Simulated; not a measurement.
## How a calculation on BaSrCeTiO6 (F-43m, 10 atoms in the cell) responds to its settings

```
BaSrCeTiO6
1.0
    0.00000     4.13870     4.13870
    4.13870     0.00000     4.13870
    4.13870     4.13870     0.00000
Ba Sr Ce Ti O
1 1 1 1 6
Direct
  0.25000   0.25000   0.25000
  0.75000   0.75000   0.75000
  0.00000   0.00000   0.00000
  0.50000   0.50000   0.50000
  0.73552   0.26448   0.26448
  0.73552   0.26448   0.73552
  0.26448   0.73552   0.73552
  0.26448   0.73552   0.26448
  0.73552   0.73552   0.26448
  0.26448   0.26448   0.73552
```

Base run A: PBEsol, default PAW files made with PBE, self-consistent single point.

Its settings: basis.ecutwfc = 420 eV; kpoints.mp_grid.grid = 7 7 7; hamiltonian.xc = pbesol; hamiltonian.pseudopotentials = {kind: paw} (the program's default PAW files); scf.occupations.method = gaussian; scf.occupations.width = 0.01 eV.

The starting cell comes from a database of computed structures (which also holds hypothetical and non-ambient phases and stackings), without a prior relaxation at this level. Its lattice was rescaled by a random factor within 2.5 % of one. Spin-orbit coupling is off. Cerium is formally Ce4+ here, with an empty 4f shell. The 4f states are treated without U or exact exchange, which can misplace these empty levels and so shift the gap. The program's pressure includes its estimate of the finite-basis (Pulay) stress.

ΔF is the free energy per atom less that of run A. 

The first pressure column holds the program's estimate of the finite-basis (Pulay) stress, which hides part of the cutoff error; the other is without it.

In some runs the Pulay estimate is large (up to 66 GPa), a sign of a cutoff far from converged.

These are the values that this program gave, and no reference.

```json
[
 {"run": "A", "change": "base", "ΔF (meV/atom)": "0.00", "pressure (GPa)": "2.04", "largest force (eV/Å)": "0.070", "gap on the mesh (eV)": "2.475", "pressure at a fixed set of plane waves (GPa)": "1.48"},
 {"run": "B", "change": "lattice scaled by 0.97", "ΔF (meV/atom)": "78.3", "pressure (GPa)": "19.57", "largest force (eV/Å)": "0.034", "gap on the mesh (eV)": "2.760", "pressure at a fixed set of plane waves (GPa)": "18.98"},
 {"run": "C", "change": "lattice scaled by 0.97; basis.ecutwfc: 420 eV → 250 eV", "ΔF (meV/atom)": "1265.7", "pressure (GPa)": "16.52", "largest force (eV/Å)": "0.022", "gap on the mesh (eV)": "2.828", "pressure at a fixed set of plane waves (GPa)": "-49.47"},
 {"run": "D", "change": "lattice scaled by 0.985", "ΔF (meV/atom)": "22.9", "pressure (GPa)": "9.93", "largest force (eV/Å)": "0.054", "gap on the mesh (eV)": "2.636", "pressure at a fixed set of plane waves (GPa)": "9.35"},
 {"run": "E", "change": "lattice scaled by 0.985; basis.ecutwfc: 420 eV → 250 eV", "ΔF (meV/atom)": "1222.0", "pressure (GPa)": "5.47", "largest force (eV/Å)": "0.160", "gap on the mesh (eV)": "2.658", "pressure at a fixed set of plane waves (GPa)": "-56.72"},
 {"run": "F", "change": "lattice scaled by 1.015", "ΔF (meV/atom)": "5.2", "pressure (GPa)": "-4.37", "largest force (eV/Å)": "0.083", "gap on the mesh (eV)": "2.239", "pressure at a fixed set of plane waves (GPa)": "-4.90"},
 {"run": "G", "change": "lattice scaled by 1.015; basis.ecutwfc: 420 eV → 250 eV", "ΔF (meV/atom)": "1239.4", "pressure (GPa)": "-8.75", "largest force (eV/Å)": "0.408", "gap on the mesh (eV)": "2.122", "pressure at a fixed set of plane waves (GPa)": "-66.62"},
 {"run": "H", "change": "lattice scaled by 1.03", "ΔF (meV/atom)": "34.6", "pressure (GPa)": "-9.53", "largest force (eV/Å)": "0.095", "gap on the mesh (eV)": "2.008", "pressure at a fixed set of plane waves (GPa)": "-10.04"},
 {"run": "I", "change": "lattice scaled by 1.03; basis.ecutwfc: 420 eV → 250 eV", "ΔF (meV/atom)": "1292.7", "pressure (GPa)": "-13.16", "largest force (eV/Å)": "0.523", "gap on the mesh (eV)": "1.880", "pressure at a fixed set of plane waves (GPa)": "-69.89"},
 {"run": "J", "change": "basis.ecutwfc: 420 eV → 250 eV", "ΔF (meV/atom)": "1210.8", "pressure (GPa)": "-2.75", "largest force (eV/Å)": "0.291", "gap on the mesh (eV)": "2.378", "pressure at a fixed set of plane waves (GPa)": "-62.17"}
]
```

Run C against A: The free energy goes up by 1.27 eV/atom, the pressure goes from 2.04 to 16.52 GPa, the largest force goes from 0.070 to 0.022 eV/Å and the gap on the mesh goes from 2.475 to 2.828 eV.

Run F against A: The free energy goes up by 5.2 meV/atom, the pressure goes from 2.04 to -4.37 GPa, the largest force goes from 0.070 to 0.083 eV/Å and the gap on the mesh goes from 2.475 to 2.239 eV.

Run D against A: The free energy rises by 22.9 meV/atom, the pressure goes from 2.04 to 9.93 GPa, the largest force goes from 0.070 to 0.054 eV/Å and the gap on the mesh goes from 2.475 to 2.636 eV.

Keys are those of the program.
